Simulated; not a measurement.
**(CdTe)5/(HgTe)10 zinc blende (111) superlattice on CdTe**

A (111) superlattice of 5 double layers of CdTe and 10 of HgTe (both in the zinc blende type), in-plane lattice that of CdTe; the cell holds Cd5Te15Hg10.

Calculation: PBE (plane waves to 420 eV, PAW). No spin–orbit coupling; with elements this heavy it can move edges by tenths of an eV. Its k-point mesh 9×9×1, Fermi–Dirac width 0.01 eV.

The period is 57.62 Å, the in-plane lattice vector comes out as 4.681 Å and the strain of bulk HgTe held on this lattice, in plane and along the normal is -0.46 %, then +0.35 %. The PBE gap of the superlattice over the mesh and listed points off it is under 0.05 eV.

```yaml
crystal:
  lattice:
    - [4.68105, 0.00000, 0.00000]
    - [-2.34052, 4.05391, 0.00000]
    - [0.00000, 0.00000, 57.62302]
  atoms:
    - { symbol: Cd, position: [0.00000, 0.00000, 0.99978] }
    - { symbol: Te, position: [0.00000, 0.00000, 0.04956] }
    - { symbol: Cd, position: [0.33333, 0.66667, 0.06615] }
    - { symbol: Te, position: [0.33333, 0.66667, 0.11590] }
    - { symbol: Cd, position: [0.66667, 0.33333, 0.13245] }
    - { symbol: Te, position: [0.66667, 0.33333, 0.18220] }
    - { symbol: Cd, position: [0.00000, 0.00000, 0.19875] }
    - { symbol: Te, position: [0.00000, 0.00000, 0.24851] }
    - { symbol: Cd, position: [0.33333, 0.66667, 0.26502] }
    - { symbol: Te, position: [0.33333, 0.66667, 0.31476] }
    - { symbol: Hg, position: [0.66667, 0.33333, 0.33156] }
    - { symbol: Te, position: [0.66667, 0.33333, 0.38141] }
    - { symbol: Hg, position: [0.00000, 0.00000, 0.39831] }
    - { symbol: Te, position: [0.00000, 0.00000, 0.44828] }
    - { symbol: Hg, position: [0.33333, 0.66667, 0.46519] }
    - { symbol: Te, position: [0.33333, 0.66667, 0.51515] }
    - { symbol: Hg, position: [0.66667, 0.33333, 0.53205] }
    - { symbol: Te, position: [0.66667, 0.33333, 0.58200] }
    - { symbol: Hg, position: [0.00000, 0.00000, 0.59891] }
    - { symbol: Te, position: [0.00000, 0.00000, 0.64884] }
    - { symbol: Hg, position: [0.33333, 0.66667, 0.66577] }
    - { symbol: Te, position: [0.33333, 0.66667, 0.71569] }
    - { symbol: Hg, position: [0.66667, 0.33333, 0.73264] }
    - { symbol: Te, position: [0.66667, 0.33333, 0.78254] }
    - { symbol: Hg, position: [0.00000, 0.00000, 0.79951] }
    - { symbol: Te, position: [0.00000, 0.00000, 0.84940] }
    - { symbol: Hg, position: [0.33333, 0.66667, 0.86639] }
    - { symbol: Te, position: [0.33333, 0.66667, 0.91625] }
    - { symbol: Hg, position: [0.66667, 0.33333, 0.93322] }
    - { symbol: Te, position: [0.66667, 0.33333, 0.98322] }
```
